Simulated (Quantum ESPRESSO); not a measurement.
Output of a Quantum ESPRESSO run (abridged):

```
     Message from routine setup:
     using ibrav=0 with symmetry is DISCOURAGED, use correct ibrav instead
     G-vector sticks info
     --------------------
     sticks:   dense  smooth     PW     G-vecs:    dense   smooth      PW
     Sum        1779    1779    545                73889    73889   12197

     bravais-lattice index     =            0
     lattice parameter (alat)  =      11.8645  a.u.
     unit-cell volume          =     697.3821 (a.u.)^3
     number of atoms/cell      =           10
     number of atomic types    =            2
     number of electrons       =        88.00
     number of Kohn-Sham states=           53
     kinetic-energy cutoff     =      85.0000  Ry
     charge density cutoff     =     340.0000  Ry
     scf convergence threshold =      1.0E-09
     mixing beta               =       0.5000
     number of iterations used =            8  plain     mixing
     Exchange-correlation= PBE
                           (   1   4   3   4   0   0   0)

     crystal axes: (cart. coord. in units of alat)
               a(1) = (   0.970560  -0.240858   0.000000 )
               a(2) = (   0.970560   0.240858   0.000000 )
               a(3) = (  -0.218783   0.000000   0.893126 )

     reciprocal axes: (cart. coord. in units 2 pi/alat)
               b(1) = (  0.515166 -2.075911  0.126197 )
               b(2) = (  0.515166  2.075911  0.126197 )
               b(3) = ( -0.000000  0.000000  1.119662 )

     ./Ga.upf
     Pseudo is Norm-conserving + core correction, Zval = 13.0
     Using radial grid of 1902 points,  6 beta functions with:

     ./O.upf
     Pseudo is Norm-conserving + core correction, Zval =  6.0
     Using radial grid of  936 points,  5 beta functions with:

     atomic species   valence    mass     pseudopotential
     Ga               13.00    69.72300     Ga( 1.00)
     O                 6.00    15.99900     O ( 1.00)

      4 Sym. Ops., with inversion, found

   [... lines left out ...]
         2        Ga     tau(   2) = (  0.6588400  0.6588400  0.3147300  )
         3        Ga     tau(   3) = (  0.9095300  0.9095300  0.2052100  )
         4        Ga     tau(   4) = (  0.0904700  0.0904700  0.7947900  )
         5        O      tau(   5) = (  0.5035300  0.5035300  0.7433400  )
         6        O      tau(   6) = (  0.4964700  0.4964700  0.2566600  )
         7        O      tau(   7) = (  0.8266300  0.8266300  0.4367700  )
         8        O      tau(   8) = (  0.1733700  0.1733700  0.5632300  )
         9        O      tau(   9) = (  0.1645000  0.1645000  0.1091500  )
        10        O      tau(  10) = (  0.8355000  0.8355000  0.8908500  )

     number of k points=    24  Gaussian smearing, width (Ry)=  0.0037
                       cart. coord. in units 2pi/alat
        k(    1) = (   0.0000000   0.0000000   0.0000000), wk =   0.0266667
        k(    2) = (   0.0000000   0.0000000   0.3732208), wk =   0.0533333
        k(    3) = (   0.1030333   0.4151823   0.0252394), wk =   0.1066667
   [... 21 lines left out ...]

     Dense  grid:    73889 G-vectors     FFT dimensions: (  72,  72,  72)

     Initial potential from superposition of free atoms

     starting charge      87.9893, renormalised to      88.0000
     Self-consistent Calculation

     iteration #  1     ecut=    85.00 Ry     beta= 0.50
     Davidson diagonalization with overlap

---- Real-time Memory Report at c_bands before calling an iterative solver
           298 MiB given to the printing process from OS
           260 MiB allocation reported by mallinfo(arena+hblkhd)
------------------
     ethr =  1.00E-02,  avg # of iterations =  3.2

     total energy              =    -809.85810567 Ry
     estimated scf accuracy    <       2.30377850 Ry

     iteration #  2     ecut=    85.00 Ry     beta= 0.50
     Davidson diagonalization with overlap

---- Real-time Memory Report at c_bands before calling an iterative solver
           340 MiB given to the printing process from OS
           282 MiB allocation reported by mallinfo(arena+hblkhd)
------------------
     ethr =  2.62E-03,  avg # of iterations =  2.0

     total energy              =    -810.54354718 Ry
     estimated scf accuracy    <       0.36049342 Ry

     iteration #  3     ecut=    85.00 Ry     beta= 0.50
   [... lines left out ...]
------------------
     ethr =  4.10E-04,  avg # of iterations =  2.0

     total energy              =    -810.59721401 Ry
     estimated scf accuracy    <       0.01871389 Ry

   [... 7 blocks of this kind left out ...]

     iteration # 11     ecut=    85.00 Ry     beta= 0.50
     Davidson diagonalization with overlap

---- Real-time Memory Report at c_bands before calling an iterative solver
           356 MiB given to the printing process from OS
           300 MiB allocation reported by mallinfo(arena+hblkhd)
------------------
     ethr =  6.54E-12,  avg # of iterations =  4.0

     total energy              =    -810.60000094 Ry
     estimated scf accuracy    <          3.1E-09 Ry

     iteration # 12     ecut=    85.00 Ry     beta= 0.50
     Davidson diagonalization with overlap

---- Real-time Memory Report at c_bands before calling an iterative solver
           356 MiB given to the printing process from OS
           300 MiB allocation reported by mallinfo(arena+hblkhd)
------------------
     ethr =  3.50E-12,  avg # of iterations =  2.0
     End of self-consistent calculation

          k = 0.0000 0.0000 0.0000 (  9235 PWs)   bands (ev):

    -9.7554  -8.5564  -8.5406  -8.4368  -7.9431  -7.9365  -3.8580  -3.8077
    -3.8024  -3.7553  -3.6397  -3.6204  -3.6173  -3.6058  -3.5517  -3.4343
    -3.4211  -3.4156  -3.3729  -3.3611  -3.3584  -3.3345  -3.3030  -3.1963
    -3.0229  -2.9854   2.1520   3.2393   4.4405   4.9938   5.6562   6.5348
     6.6152   6.9805   7.2091   7.3182   7.5562   7.6029   8.2527   8.5239
     8.5343   8.7274   8.9278   9.1987  11.7664  15.0342  16.0602  16.1284
    17.1167  18.0863  18.7441  18.8180  20.5813

     occupation numbers
     1.0000   1.0000   1.0000   1.0000   1.0000   1.0000   1.0000   1.0000
     1.0000   1.0000   1.0000   1.0000   1.0000   1.0000   1.0000   1.0000
     1.0000   1.0000   1.0000   1.0000   1.0000   1.0000   1.0000   1.0000
     1.0000   1.0000   1.0000   1.0000   1.0000   1.0000   1.0000   1.0000
     1.0000   1.0000   1.0000   1.0000   1.0000   1.0000   1.0000   1.0000
     1.0000   1.0000   1.0000   1.0000   0.0000   0.0000   0.0000   0.0000
     0.0000   0.0000   0.0000   0.0000   0.0000

          k = 0.0000 0.0000 0.3732 (  9263 PWs)   bands (ev):

    -9.5738  -8.8669  -8.5521  -8.3146  -8.0306  -7.8897  -3.8286  -3.8104
    -3.8045  -3.7583  -3.7464  -3.6783  -3.5894  -3.5624  -3.5458  -3.4729
    -3.4621  -3.4179  -3.4027  -3.3584  -3.3550  -3.3046  -3.3003  -3.1777
    -3.1285  -2.7282   2.6359   3.5884   4.0175   4.9966   5.9122   6.5774
     6.5934   6.9511   7.1143   7.2118   7.3033   7.6250   7.8483   8.0569
     8.5587   8.6438   8.6818   8.9350  13.1785  15.0184  15.9161  16.3831
    17.0048  17.5571  18.9248  19.2303  21.1294

     occupation numbers
     1.0000   1.0000   1.0000   1.0000   1.0000   1.0000   1.0000   1.0000
     1.0000   1.0000   1.0000   1.0000   1.0000   1.0000   1.0000   1.0000
     1.0000   1.0000   1.0000   1.0000   1.0000   1.0000   1.0000   1.0000
     1.0000   1.0000   1.0000   1.0000   1.0000   1.0000   1.0000   1.0000
     1.0000   1.0000   1.0000   1.0000   1.0000   1.0000   1.0000   1.0000
   [... lines left out ...]
     the Fermi energy is     9.6726 ev
!    total energy              =    -810.60000095 Ry
   [... lines left out ...]
     hartree contribution      =     209.02401547 Ry
     xc contribution           =    -218.77590078 Ry
     ewald contribution        =    -547.60261257 Ry

     convergence has been achieved in  12 iterations

     Forces acting on atoms (cartesian axes, Ry/au):

     atom    1 type  1   force =     0.00087653    0.00000000   -0.00031673
     atom    2 type  1   force =    -0.00087653    0.00000000    0.00031673
     atom    3 type  1   force =    -0.00195381   -0.00000000    0.00009987
     atom    4 type  1   force =     0.00195381   -0.00000000   -0.00009987
     atom    5 type  2   force =    -0.00415415    0.00000000   -0.00212918
     atom    6 type  2   force =     0.00415415    0.00000000    0.00212918
     atom    7 type  2   force =     0.00106504    0.00000000    0.00191903
     atom    8 type  2   force =    -0.00106504    0.00000000   -0.00191903
     atom    9 type  2   force =     0.01025464    0.00000000    0.00081130
     atom   10 type  2   force =    -0.01025464    0.00000000   -0.00081130

     Total force =     0.016560     Total SCF correction =     0.000021

          total   stress  (Ry/bohr**3)                   (kbar)     P=      114.74
   0.00075028   0.00000000   0.00001312          110.37        0.00        1.93
   0.00000000   0.00082183   0.00000000            0.00      120.90        0.00
   0.00001312   0.00000000   0.00076787            1.93        0.00      112.96

   JOB DONE.
```

### Question
Write an input that gives this output.

### Answer
Other spellings and defaults could give the same log, and not every line can be read from it. The input that was run (DFT, PBE, plane waves, PseudoDojo standard norm-conserving (PBE) pseudopotentials):

```fortran
&control
 calculation = 'scf'
 prefix = 'run'
 outdir = './tmp'
 pseudo_dir = './'
 verbosity = 'high'
 tprnfor = .true.
 tstress = .true.
/
&system
 ibrav = 0
 nat = 10
 ntyp = 2
 ecutwfc = 85
 occupations = 'smearing'
 smearing = 'gaussian'
 degauss = 0.0036749
/
&electrons
 conv_thr = 1.0d-9
 mixing_beta = 0.5
/
ATOMIC_SPECIES
Ga    69.7230  Ga.upf
O     15.9990  O.upf
CELL_PARAMETERS angstrom
   6.093569000    -1.512204000     0.000000000
   6.093569000     1.512204000     0.000000000
  -1.373608000     0.000000000     5.607407000
ATOMIC_POSITIONS crystal
Ga    0.341160000    0.341160000    0.685270000
Ga    0.658840000    0.658840000    0.314730000
Ga    0.909530000    0.909530000    0.205210000
Ga    0.090470000    0.090470000    0.794790000
O     0.503530000    0.503530000    0.743340000
O     0.496470000    0.496470000    0.256660000
O     0.826630000    0.826630000    0.436770000
O     0.173370000    0.173370000    0.563230000
O     0.164500000    0.164500000    0.109150000
O     0.835500000    0.835500000    0.890850000
K_POINTS automatic
5 5 3  0 0 0
```

The starting cell comes from a database of computed structures (which also holds hypothetical and non-ambient phases and stackings), without a prior relaxation at this level. Its lattice was rescaled by a random factor within 2.5 % of one. With a pressure of about 11 GPa the cell is away from its equilibrium volume at this level.
